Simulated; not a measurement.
Cell and atoms of amorphous Si$_{24}$O$_{50}$Ge:

```yaml
crystal:
  lattice:
    - [10.03200, -0.15262, 0.24423]
    - [-0.15262, 10.39506, -0.09270]
    - [0.24423, -0.09270, 10.85342]
  atoms:
    - { symbol: Si, position: [0.93333, 0.71908, 0.63481] }
    - { symbol: Si, position: [0.14538, 0.55838, 0.71725] }
    - { symbol: Si, position: [0.35565, 0.87421, 0.03052] }
    - { symbol: Si, position: [0.18621, 0.02925, 0.20050] }
    - { symbol: Si, position: [0.99312, 0.37131, 0.87266] }
    - { symbol: Si, position: [0.09608, 0.97774, 0.67050] }
    - { symbol: Si, position: [0.40899, 0.68700, 0.82619] }
    - { symbol: Si, position: [0.26602, 0.36305, 0.97469] }
    - { symbol: Si, position: [0.85540, 0.75158, 0.16591] }
    - { symbol: Si, position: [0.05996, 0.13815, 0.43857] }
    - { symbol: Si, position: [0.23552, 0.39458, 0.42941] }
    - { symbol: Si, position: [0.78259, 0.28425, 0.45561] }
    - { symbol: Si, position: [0.93530, 0.63696, 0.89441] }
    - { symbol: Si, position: [0.39842, 0.49466, 0.55628] }
    - { symbol: Si, position: [0.58621, 0.87149, 0.21907] }
    - { symbol: Si, position: [0.92470, 0.03542, 0.11200] }
    - { symbol: Si, position: [0.49558, 0.42920, 0.79768] }
    - { symbol: Si, position: [0.33658, 0.48781, 0.20712] }
    - { symbol: Si, position: [0.41838, 0.21929, 0.14641] }
    - { symbol: Si, position: [0.39163, 0.95971, 0.76989] }
    - { symbol: Si, position: [0.68560, 0.15066, 0.23014] }
    - { symbol: Si, position: [0.80636, 0.58789, 0.40284] }
    - { symbol: Si, position: [0.50836, 0.65945, 0.36420] }
    - { symbol: Si, position: [0.88068, 0.08992, 0.84869] }
    - { symbol: O, position: [0.70222, 0.25560, 0.58769] }
    - { symbol: O, position: [0.67929, 0.25044, 0.34660] }
    - { symbol: O, position: [0.86240, 0.70056, 0.77551] }
    - { symbol: O, position: [0.83297, 0.68085, 0.52418] }
    - { symbol: O, position: [0.89717, 0.24509, 0.85938] }
    - { symbol: O, position: [0.10666, 0.33778, 0.96952] }
    - { symbol: O, position: [0.46501, 0.81874, 0.75626] }
    - { symbol: O, position: [0.57489, 0.18262, 0.12958] }
    - { symbol: O, position: [0.22954, 0.47025, 0.57067] }
    - { symbol: O, position: [0.52175, 0.57754, 0.85086] }
    - { symbol: O, position: [0.34291, 0.23761, 0.01922] }
    - { symbol: O, position: [0.07677, 0.41304, 0.74606] }
    - { symbol: O, position: [0.21140, 0.48550, 0.31161] }
    - { symbol: O, position: [0.85860, 0.01490, 0.97867] }
    - { symbol: O, position: [0.90545, 0.18248, 0.44222] }
    - { symbol: O, position: [0.08053, 0.08736, 0.10624] }
    - { symbol: O, position: [0.49116, 0.89406, 0.10562] }
    - { symbol: O, position: [0.23211, 0.89276, 0.13405] }
    - { symbol: O, position: [0.91901, 0.89801, 0.18530] }
    - { symbol: O, position: [0.69462, 0.76838, 0.16539] }
    - { symbol: O, position: [0.02016, 0.03329, 0.79392] }
    - { symbol: O, position: [0.83692, 0.43604, 0.43631] }
    - { symbol: O, position: [0.24888, 0.94379, 0.70129] }
    - { symbol: O, position: [0.34136, 0.38916, 0.84099] }
    - { symbol: O, position: [0.09335, 0.63707, 0.85029] }
    - { symbol: O, position: [0.90824, 0.70609, 0.02814] }
    - { symbol: O, position: [0.64921, 0.58914, 0.37406] }
    - { symbol: O, position: [0.10443, 0.02814, 0.33567] }
    - { symbol: O, position: [0.05934, 0.62658, 0.61359] }
    - { symbol: O, position: [0.43420, 0.60811, 0.24066] }
    - { symbol: O, position: [0.59596, 0.31199, 0.82423] }
    - { symbol: O, position: [0.36028, 0.98093, 0.91962] }
    - { symbol: O, position: [0.89046, 0.48499, 0.91526] }
    - { symbol: O, position: [0.28474, 0.48811, 0.06786] }
    - { symbol: O, position: [0.65234, 0.00376, 0.27149] }
    - { symbol: O, position: [0.51543, 0.81364, 0.34555] }
    - { symbol: O, position: [0.48254, 0.07966, 0.70923] }
    - { symbol: O, position: [0.88620, 0.65143, 0.27835] }
    - { symbol: O, position: [0.74634, 0.06677, 0.76966] }
    - { symbol: O, position: [0.42074, 0.35751, 0.21583] }
    - { symbol: O, position: [0.42784, 0.63494, 0.49604] }
    - { symbol: O, position: [0.50357, 0.44375, 0.64862] }
    - { symbol: O, position: [0.14752, 0.26835, 0.41072] }
    - { symbol: O, position: [0.34595, 0.73322, 0.96133] }
    - { symbol: O, position: [0.30565, 0.61318, 0.72966] }
    - { symbol: O, position: [0.39741, 0.38233, 0.44499] }
    - { symbol: O, position: [0.32454, 0.11309, 0.22165] }
    - { symbol: O, position: [0.10361, 0.09107, 0.57043] }
    - { symbol: O, position: [0.83949, 0.15270, 0.17579] }
    - { symbol: O, position: [0.99796, 0.86408, 0.61704] }
    - { symbol: Ge, position: [0.63119, 0.17880, 0.72075] }
```

Methods: PBE, scalar-relativistic without spin-orbit coupling; r2SCAN, scalar-relativistic without spin-orbit coupling; HSE06, scalar-relativistic without spin-orbit coupling. Neutral PBE cell, which sets geometry, pressure and energy: sampling: a 2×2×2 Γ-centred mesh; Fermi-Dirac width 0.02 eV; no spin polarisation. Exact exchange is cut at the faces of this 10 Å cell, which leaves hybrid gaps a finite-size error.

It comes from a melt-quench run on a machine-learned potential (CHGNet), relaxed afterwards by DFT. O atoms were pushed apart during the dynamics, to hinder bonds among them. The hot cell started wider than the set density and was brought back towards it in steps. It is the lowest in DFT energy of 2 quenches. It is a model cell: composition and starting density were chosen by hand, and all elements were melted together. No dispersion term was used. Cooling ran many orders faster than in experiment, which tends to leave more defects and strain. A cell of this size samples the disorder only roughly. The volume was held where the preparation left it and the shape relaxed.

Problem. Give the pressure and the spacing of the highest filled and lowest empty levels.

Solution. 
The pressure on a 2×2×2 Γ-centred mesh is 0.60 GPa. The largest force and stress component on that mesh (the relaxation ran on the zone centre alone) is 0.02 eV/Å and 0.6 GPa. The level gap on a 2×2×2 Γ-centred mesh (PBE) is 4.43 eV, the level gap at the zone centre (PBE) is 4.43 eV and the level gap at the zone centre (r2SCAN) comes out as 5.18 eV. The level gap at the zone centre (HSE06) is 6.40 eV. The distance between the nearest levels spread over more than a fifth of the atoms or a third of the atoms of their main element (six at least) (PBE, zone centre) is 4.69 eV.

Problem. At PBE and the zone centre, how localised are the states just below and above the Fermi level (participation number: the atoms over which a state spreads)?

Solution. The highest filled state is spread over 8.5 atoms' worth, largest on O49, with weights by element (charge in smoothed Voronoi cells) O 0.96, Si 0.04, Ge 0.00. The lowest empty state is spread over 10.6 atoms' worth, largest on Ge75, with weights by element (charge in smoothed Voronoi cells) O 0.59, Ge 0.24, Si 0.18.

At PBE the levels at the filled edge of the gap are localised (band-tail or defect states), and the nearest spread-out levels lie 4.7 eV apart at the zone centre.

Neighbours within Si-Si 2.60 Å, Si-O 2.10 Å, Si-Ge 2.70 Å, O-O 1.58 Å, O-Ge 2.23 Å, Ge-Ge 2.81 Å count as bonded. Two cations that share two anions don't count as bonded, nor two that share one unless they lie closer than Si-Si 2.38 Å, Si-Ge 2.47 Å, Ge-Ge 2.57 Å.

Added carriers, by PBE, scalar-relativistic without spin-orbit coupling on the zone centre alone. Charged cells keep the cell fixed and stand in a uniform background, with no image correction, at a width of 0.01 eV; where the count is odd the moment is locked at 1 μB, unless the neutral cell bore moments. Each starts from the undistorted neutral geometry alone. PBE's self-interaction favours spread-out carriers, so it can miss traps that a hybrid finds.

Problem. What happens at PBE when the cell takes an extra electron and the atoms relax?

Solution. Relaxation lowers the charged cell by 0.95 eV. The largest moves are O25 0.64 Å, O67 0.61 Å, O39 0.48 Å, O70 0.36 Å. The level that holds the added charge spreads over 4.6 atoms' worth, most on Ge75 (weight 0.39): a localised (trapped) carrier, which neighbours of that atom can share. Bonds formed: Si14-O69. Made neutral again at that geometry, the cell lies +1.65 eV from the neutral start.

Problem. What happens at PBE when the cell takes a hole and the atoms relax?

Solution. Relaxation lowers the charged cell by 0.21 eV. The largest moves are Si2 0.44 Å, O67 0.38 Å, O49 0.37 Å, O70 0.33 Å. The level that was emptied spreads over 5.0 atoms' worth, most on O70 (weight 0.35): a localised (trapped) carrier, which neighbours of that atom can share. Bonds broken: Si2-O33. Made neutral again at that geometry, the cell lies +0.72 eV from the neutral start.
